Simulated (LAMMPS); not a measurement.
Melts of Nb (bcc) cooled to 300 K at several rates.

All values are model results, not measurements: MD with a machine-learned potential, pair style uf3 3, file Nb.uf3 (LAMMPS).

| cooling rate (K/s) | energy above the crystal | state | density | coordination number | rough cost |
|---|---|---|---|---|---|
| 3e+12 | 0.031 eV/atom | crystallised | 8.21 g/cm³ (one sample) | 13.9 (counted to 3.94 Å) | 2.7 core-hours |
| 1e+13 | 0.076 eV/atom | crystallised | 8.22 g/cm³ (one sample) | 8.6 (counted to 3.18 Å) | 50 core-minutes |
| 1e+14 | 0.220 eV/atom | glass | 8.13 g/cm³ (one sample) | 13.6 (counted to 3.98 Å) | 14 core-minutes |

The coordination numbers aren't comparable across rows: the cutoff of 3.18 Å takes in roughly the first shell of bcc (8 neighbours), while 3.94 Å takes in the first two (14). The drop to 8.6 comes from the cutoff, not from a looser packing.

Costs are rough and include melting and analysis.

Caution (rows 3e+12; 1e+13): the cell keeps the atom count and shape of the starting crystal, which eases freezing.
